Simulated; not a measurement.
Ni3Sn: response to strain

Start from Ni₃Sn (space group Pmmn, No. 59; a = 4.208 Å, b = 5.258 Å, c = 4.490 Å; non-magnetic; a cell from a computed database, its experimental status unchecked). Axes: x, y, z lie along a, b, c of the conventional cell.

Strains are applied to the cell and any free atomic positions relax; under biaxial strain the out-of-plane vector relaxes too.

Calculations: PBEsol (plane waves to 420 eV, PAW, without spin-orbit coupling).

Notes on the quantities. energy relative to the base: free energy F; pressure: mean of the normal stresses, compression positive.

```json
[
 {"variant": "base", "energy relative to the base": "0 meV/atom", "pressure": "0.0 GPa", "shortest interatomic distance": "2.501 Å"},
 {"variant": "biaxial strain +1.37 %, plane normal [001], relaxed out of plane", "energy relative to the base": "–", "pressure": "-2.3 GPa", "shortest interatomic distance": "(withheld)"},
 {"variant": "isotropic strain −1.07 %", "energy relative to the base": "+7.9 meV/atom", "pressure": "(withheld)", "shortest interatomic distance": "2.477 Å"},
 {"variant": "isotropic strain −0.16 %", "energy relative to the base": "+0.2 meV/atom", "pressure": "0.9 GPa", "shortest interatomic distance": "2.497 Å"},
 {"variant": "uniaxial strain ε_zz = −1.47 %", "energy relative to the base": "+2.4 meV/atom", "pressure": "(withheld)", "shortest interatomic distance": "2.483 Å"}
]
```

**Question.** Fill in the withheld entries from the trend.

**Answer.** 
- biaxial strain +1.37 %, plane normal [001], relaxed out of plane, shortest interatomic distance: 2.496 Å
- isotropic strain −1.07 %, pressure: 6.6 GPa
- uniaxial strain ε_zz = −1.47 %, pressure: 2.9 GPa

Without a gap, meshes like the base's 11×9×10 leave anisotropic stresses uncertain by several tenths of a GPa, and small strain energies with them. No phonon test of stability was made. Starting moments died away, wholly or in part, for the base; another magnetic solution may exist. All final runs are without spin polarisation.

The program is an electronic-structure code.
